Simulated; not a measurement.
Surface dipole of S on the unreconstructed (111) surface of fcc Ag against coverage, at the site 'hollow Ag-Ag-Ag over Ag at depth 4.7 Å', the lowest in the largest cell among the sites where it stayed whole and in place in three cells or more (slabs this thin don't tell apart sites within some 0.05 eV). Each cell holds one S; the change of the work function counts from the clean slab in the same cell, the adsorption energy from ⅛ S8(g) (no zero-point or thermal terms).

These are PBE (plane waves to 420 eV, PAW) values and carry that method's errors.

Slabs of 4 planes (7.1 Å), the lower half held, dipole-corrected, Fermi-Dirac smearing 0.1 eV, no spin-orbit coupling.

```tsv
area an adsorbate A (Å²)	k-mesh	Δφ (eV)	E_ads (eV)	height (Å)	moment of the cell (μB)
29.8	6x6	1.12	-0.51	1.71	0.00
14.9	6x12	1.42	-0.03	1.82	0.00
7.5	12x12	1.30	0.58	2.12	0.00
```

Task: Work out the dipole that each adsorbate adds along the outward normal, from the Helmholtz relation, and say how it changes with coverage.

Result: A sheet of dipoles p at n = 1/A per area shifts the vacuum level, Δφ = −e n p/ε₀, so p = −ε₀ A Δφ/e with ε₀ = 0.005526 e/(V·Å) and 1 e·Å = 4.803 D. A = 29.8 Å²: p = -0.184 e·Å = -0.89 D. A = 14.9 Å²: p = -0.117 e·Å = -0.56 D. A = 7.5 Å²: p = -0.054 e·Å = -0.26 D. The dipole points into the surface at the lowest coverage (positive end inward, raising the work function) and keeps 29 % of that size in the densest layer.

Topping's model of dipoles that weaken each other is not fitted: it wants three cells n × n with a clear dipole that keeps its sign and shrinks with coverage.

Binding. From the thinnest to the densest layer E_ads moves by 1.10 eV: binding is weaker in the densest layer. The slabs are thin and the meshes differ from cell to cell, which leaves some hundredths of an eV open.
